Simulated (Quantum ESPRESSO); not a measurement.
## Quantum ESPRESSO run on SiB₃ (Imma, 32 atoms in the cell): self-consistent single point

Method: LDA (PZ), GBRV 1.5 ultrasoft (LDA) pseudopotentials (plane waves; Quantum ESPRESSO).

The input file:

```fortran
&CONTROL
    calculation = 'scf',
    prefix = 'SiB3',
    outdir = './tmp',
    pseudo_dir = './',
    tprnfor = .true.,
    tstress = .true.,
/
&SYSTEM
    ibrav = 0,
    nat = 32,
    ntyp = 2,
    ecutwfc = 40,
    ecutrho = 200,
    occupations = 'fixed',
    nbnd = 56,
/
&ELECTRONS
    conv_thr = 1.0d-10,
    mixing_beta = 0.7,
/
ATOMIC_SPECIES
Si    28.0850  si_lda_v1.uspp.F.UPF
B     10.8100  b_lda_v1.4.uspp.F.UPF
CELL_PARAMETERS {angstrom}
  -4.1806000000     6.2750350000     3.1031700000
   4.1806000000    -6.2750350000     3.1031700000
   4.1806000000     6.2750350000    -3.1031700000
ATOMIC_POSITIONS {crystal}
Si    0.3139200000    0.3322800000    0.5183600000
Si    0.6860800000    0.6677200000    0.4816400000
Si    0.3139200000    0.7955600000    0.9816400000
Si    0.6860800000    0.2044400000    0.0183600000
Si    0.8479500000    0.0025200000    0.8454300000
Si    0.1520500000    0.9974800000    0.1545700000
Si    0.6570900000    0.0025200000    0.6545700000
Si    0.3429100000    0.9974800000    0.3454300000
B     0.1492900000    0.7237800000    0.4255100000
B     0.8507100000    0.2762200000    0.5744900000
B     0.7982700000    0.7237800000    0.0744900000
B     0.2017300000    0.2762200000    0.9255100000
B     0.1153200000    0.3918100000    0.5018500000
B     0.8846800000    0.6081900000    0.4981500000
B     0.3899600000    0.6134700000    0.9981500000
B     0.6100400000    0.3865300000    0.0018500000
B     0.8846800000    0.3865300000    0.2764900000
B     0.1153200000    0.6134700000    0.7235100000
B     0.6100400000    0.6081900000    0.2235100000
B     0.3899600000    0.3918100000    0.7764900000
B     0.1536000000    0.4802000000    0.3234200000
B     0.8464000000    0.5198000000    0.6765800000
B     0.6567800000    0.8301800000    0.1765800000
B     0.3432200000    0.1698200000    0.8234200000
B     0.8464000000    0.1698200000    0.3266000000
B     0.1536000000    0.8301800000    0.6734000000
B     0.3432200000    0.5198000000    0.1734000000
B     0.6567800000    0.4802000000    0.8266000000
B     0.3406000000    0.2713000000    0.0693000000
B     0.6594000000    0.7287000000    0.9307000000
B     0.7020000000    0.2713000000    0.4307000000
B     0.2980000000    0.7287000000    0.5693000000
K_POINTS {automatic}
4 4 4  1 1 1
```

The program printed (abridged):

```
     Message from routine setup:
     using ibrav=0 with symmetry is DISCOURAGED, use correct ibrav instead
     G-vector sticks info
     --------------------
     sticks:   dense  smooth     PW     G-vecs:    dense   smooth      PW
     Sum        2655    2123    607               104925    75079   11425

     bravais-lattice index     =            0
     lattice parameter (alat)  =      15.4083  a.u.
     unit-cell volume          =    2197.4395 (a.u.)^3
     number of atoms/cell      =           32
     number of atomic types    =            2
     number of electrons       =       104.00
     number of Kohn-Sham states=           56
     kinetic-energy cutoff     =      40.0000  Ry
     charge density cutoff     =     200.0000  Ry
     scf convergence threshold =      1.0E-10
     mixing beta               =       0.7000
     number of iterations used =            8  plain     mixing
     Exchange-correlation=  SLA  PZ   NOGX NOGC
                           (   1   1   0   0   0   0   0)

     crystal axes: (cart. coord. in units of alat)
               a(1) = (  -0.512723   0.769592   0.380583 )
               a(2) = (   0.512723  -0.769592   0.380583 )
               a(3) = (   0.512723   0.769592  -0.380583 )

     reciprocal axes: (cart. coord. in units 2 pi/alat)
               b(1) = (  0.000000  0.649695  1.313773 )
               b(2) = (  0.975185  0.000000  1.313773 )
               b(3) = (  0.975185  0.649695  0.000000 )

     ./si_lda_v1.uspp.F.UPF
     Pseudo is Ultrasoft + core correction, Zval =  4.0
     Using radial grid of  899 points,  6 beta functions with:
     Q(r) pseudized with  8 coefficients,  rinner =    0.900   0.900   0.900
                                                       0.900   0.900

     ./b_lda_v1.4.uspp.F.UPF
     Pseudo is Ultrasoft + core correction, Zval =  3.0
     Using radial grid of  781 points,  4 beta functions with:
   [... lines left out ...]
        k(    5) = (   0.7313890   0.3248476   0.6568863), wk =   0.1250000
        k(    6) = (   0.0000000  -0.1624238   0.6568863), wk =   0.1250000
        k(    7) = (   0.2437963   0.0000000   0.6568863), wk =   0.1250000
        k(    8) = (   0.0000000   0.3248476  -0.3284432), wk =   0.1250000
        k(    9) = (  -0.7313890  -0.1624238  -0.3284432), wk =   0.2500000
        k(   10) = (  -0.4875927   0.0000000  -0.3284432), wk =   0.1250000
        k(   11) = (   0.0000000   0.1624238   0.0000000), wk =   0.0625000
        k(   12) = (   0.2437963   0.3248476   0.0000000), wk =   0.1250000
        k(   13) = (  -0.4875927  -0.1624238   0.0000000), wk =   0.1250000
        k(   14) = (  -0.2437963   0.0000000   0.0000000), wk =   0.0625000
        k(   15) = (   0.0000000   0.0000000   0.9853295), wk =   0.0625000
        k(   16) = (   0.0000000   0.4872714   0.0000000), wk =   0.0625000
        k(   17) = (  -0.7313890   0.0000000   0.0000000), wk =   0.0625000

     Dense  grid:   104925 G-vectors     FFT dimensions: (  72,  72,  72)

     Smooth grid:    75079 G-vectors     FFT dimensions: (  64,  64,  64)

     Initial potential from superposition of free atoms

     starting charge     103.9895, renormalised to     104.0000
     Self-consistent Calculation

     iteration #  1     ecut=    40.00 Ry     beta= 0.70
     Davidson diagonalization with overlap
     ethr =  1.00E-02,  avg # of iterations =  2.0

     total energy              =    -228.38929078 Ry
     estimated scf accuracy    <       4.39514033 Ry

     iteration #  2     ecut=    40.00 Ry     beta= 0.70
     Davidson diagonalization with overlap
     ethr =  4.23E-03,  avg # of iterations =  5.4

     total energy              =    -227.48597743 Ry
     estimated scf accuracy    <      11.91469444 Ry

     iteration #  3     ecut=    40.00 Ry     beta= 0.70
     Davidson diagonalization with overlap
     ethr =  4.23E-03,  avg # of iterations =  2.9

     total energy              =    -230.28029056 Ry
     estimated scf accuracy    <       0.33429565 Ry

   [... 9 blocks of this kind left out ...]

     iteration # 13     ecut=    40.00 Ry     beta= 0.70
     Davidson diagonalization with overlap
     ethr =  7.20E-12,  avg # of iterations =  3.4

     total energy              =    -230.31744908 Ry
     estimated scf accuracy    <          9.6E-10 Ry

     iteration # 14     ecut=    40.00 Ry     beta= 0.70
     Davidson diagonalization with overlap
     ethr =  9.26E-13,  avg # of iterations =  3.6
     End of self-consistent calculation

          k = 0.2438 0.1624 0.3284 (  9395 PWs)   bands (ev):

    -7.4062  -7.1460  -4.2903  -4.1928  -3.8304  -3.7345  -3.5400  -3.0425
    -2.9464  -2.5465  -1.7687  -0.9438  -0.7298  -0.5683  -0.4280   0.3150
     0.4847   0.5394   0.5763   0.9266   1.1459   1.5248   1.6568   1.7800
     2.0845   2.3444   2.6735   2.9596   3.1541   3.5612   3.5967   3.7689
     3.9701   4.0059   4.0759   4.3218   4.3775   4.6655   4.8142   4.9168
     5.0672   5.4230   5.4601   5.5423   5.6379   5.7392   5.8920   5.9550
     6.1395   6.2874   6.3344   6.6549   8.6164   9.0369   9.3688   9.5209

          k = 0.4876 0.3248 0.3284 (  9408 PWs)   bands (ev):

    -7.2744  -7.2744  -4.3690  -4.3690  -3.8711  -3.8711  -3.1195  -3.1195
    -2.6284  -2.6284  -1.1937  -1.1937  -0.5944  -0.5944  -0.2573  -0.2573
     0.1798   0.1798   0.8179   0.8179   1.2833   1.2833   1.6571   1.6571
     2.2013   2.2013   2.5901   2.5901   3.5534   3.5534   3.8349   3.8349
     4.2009   4.2009   4.3750   4.3750   4.6451   4.6451   4.8089   4.8089
     4.9913   4.9913   5.2414   5.2414   5.7514   5.7514   6.1865   6.1865
     6.3830   6.3830   6.4912   6.4912   8.9693   8.9693   9.5465   9.5465

   [... 15 blocks of this kind left out ...]

     highest occupied, lowest unoccupied level (ev):     6.8965    8.3701

!    total energy              =    -230.31744908 Ry
     estimated scf accuracy    <          5.2E-11 Ry

     The total energy is the sum of the following terms:
     one-electron contribution =      31.13321488 Ry
     hartree contribution      =      40.24762180 Ry
     xc contribution           =    -106.17391318 Ry
     ewald contribution        =    -195.52437258 Ry

     convergence has been achieved in  14 iterations

     Forces acting on atoms (cartesian axes, Ry/au):

     atom    1 type  1   force =     0.00243557    0.00000000   -0.00023042
     atom    2 type  1   force =    -0.00243557   -0.00000000    0.00023042
     atom    3 type  1   force =    -0.00243557    0.00000000   -0.00023042
     atom    4 type  1   force =     0.00243557    0.00000000    0.00023042
     atom    5 type  1   force =     0.00000000    0.00231962   -0.00166080
     atom    6 type  1   force =     0.00000000   -0.00231962    0.00166080
   [... 21 lines left out ...]
     atom   28 type  2   force =     0.00550063   -0.00019518   -0.00279897
     atom   29 type  2   force =     0.00000000   -0.00464124    0.00777866
     atom   30 type  2   force =     0.00000000    0.00464124   -0.00777866
     atom   31 type  2   force =     0.00000000    0.00464124    0.00777866
     atom   32 type  2   force =     0.00000000   -0.00464124   -0.00777866

     Total force =     0.041201     Total SCF correction =     0.000014

          total   stress  (Ry/bohr**3)                   (kbar)     P=      -46.56
  -0.00033092  -0.00000000   0.00000000          -48.68       -0.00        0.00
   0.00000000  -0.00031527   0.00000000            0.00      -46.38        0.00
   0.00000000   0.00000000  -0.00030333            0.00        0.00      -44.62

   JOB DONE.
```

The run converged in 14 iterations.

The starting cell comes from a database of computed structures (which also holds hypothetical and non-ambient phases and stackings), without a prior relaxation at this level. With a pressure of about -5 GPa the cell is away from its equilibrium volume at this level. The shifted mesh does not hold Γ, so a gap read on it misses any band edge there.

Cost on one core of a shared machine: roughly 7 min.
